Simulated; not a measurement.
The parent structure is CdF2 in the fluorite structure (space group Fm-3m, No. 225; a = 5.384 Å). Axes: x, y, z lie along the cube axes.

Structures relaxed with DFT with PBEsol, PAW potentials and a 420 eV plane-wave cutoff, no SOC.

Base:

Simulated powder pattern, Cu Kα1, λ = 1.54056 Å (kinematic, ideal powder, no thermal factors, no anomalous dispersion; the 14 strongest lines at most, above 2 %, up to 2θ = 90°):

```
2θ (°)  I/Imax (%)    hkl
------  ----------  -----
28.70          100  (111)
33.25           21  (200)
47.74           62  (220)
56.65           42  (311)
59.42          6.0  (222)
69.82          8.9  (400)
77.16           16  (331)
79.56          8.3  (420)
89.00           18  (422)
```

After one change:

Simulated powder pattern, Cu Kα1, λ = 1.54056 Å (kinematic, ideal powder, no thermal factors, no anomalous dispersion; the 14 strongest lines at most, above 2 %, up to 2θ = 90°):

| 2θ (°) | I/Imax (%) |
|---|---|
| 28.74 | 100 |
| 33.25 | 14 |
| 33.43 | 7.1 |
| 47.74 | 21 |
| 47.87 | 41 |
| 56.68 | 28 |
| 56.91 | 14 |
| 59.53 | 6.0 |
| 69.82 | 5.9 |
| 70.22 | 2.9 |
| 77.19 | 5.5 |
| 77.38 | 11 |
| 89.09 | 12 |
| 89.38 | 6.0 |

Which change produced these results?
A) uniaxial strain ε_zz = +2.50 %
B) uniaxial strain ε_zz = −0.50 %
C) uniaxial strain ε_zz = +1.00 %
D) uniaxial strain ε_zz = +2.00 %

B, uniaxial strain ε_zz = −0.50 %. Its volume per atom is 12.94 Å³ against 13.01 Å³, and its space group is I4/mmm (No. 139).

Whether these cells are dynamically stable was not tested.
